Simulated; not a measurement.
Take GaSb in the zinc blende structure (space group F-43m, No. 216) as the base.

```xyz
2
Lattice="0.0000 3.1070 3.1070 3.1070 0.0000 3.1070 3.1070 3.1070 0.0000" Properties=species:S:1:pos:R:3 pbc="T T T"
Sb     4.6606     4.6606     4.6606
Ga     0.0000     0.0000     0.0000
```

Method: PBE, PAW, cutoff 420 eV, without spin-orbit coupling, earlier PAW set.

One change was made to it. Results:

```json
[
 {"quantity": "band gap", "base": "zero", "after": "0.16 eV"},
 {"quantity": "lattice parameter a", "base": "6.214 Å", "after": "5.746 Å"}
]
```

Q: Name the change that was made.
A. Sb → Mo
B. Sb → As
C. Ga → Zn

A: B, Sb → As. For comparison, the band gap in the other runs: Ga → Zn gives zero; Sb → Mo gives zero.

With Sb present, leaving out spin-orbit coupling can change the band edges. Whether these cells are dynamically stable was not tested. As relaxed here, ZnSb and GaMo are hypothetical phases, not in the database extracts checked. All final runs are without spin polarisation. An odd electron count without spin: ZnSb and GaMo. GaMo has a high density of states at the Fermi level and may be magnetic at this level. The zero or small gap of GaAs and GaSb can change with the level of theory.
